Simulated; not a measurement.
Base system: BAs in the zinc blende structure (space group F-43m, No. 216; a = 4.7679 Å). Axes: x, y, z lie along the cube axes.

It is then changed as follows: the cell is stretched by 4.86 % along z with no lateral relaxation; the atoms relax in the strained cell.

Levels (PAW): PBEsol (420 eV, without spin-orbit coupling); HSE06 (420 eV, no spin-orbit coupling).

The geometry is relaxed with PBEsol.

| Quantity | Value |
|---|---|
| PBEsol lowest conduction level above the VBM at special points | X 1.02 eV; M 1.59 eV; N 2.13 eV; Γ 2.95 eV |

**Question.** What does HSE06 give at this geometry for the lowest conduction level above the VBM at special points?

**Answer.** The lowest conduction level above the VBM at special points becomes X 1.77 eV; M 2.31 eV; N 2.99 eV; Γ 3.80 eV (PBEsol: X 1.02 eV; M 1.59 eV; N 2.13 eV; Γ 2.95 eV).

Single points use the geometry relaxed with PBEsol. HSE06 gaps are upper bounds (no full band path). The levels and masses belong to the bands next to the band gap. No phonon test of stability was made. Labels are those of the standard path for the cell's own space group.
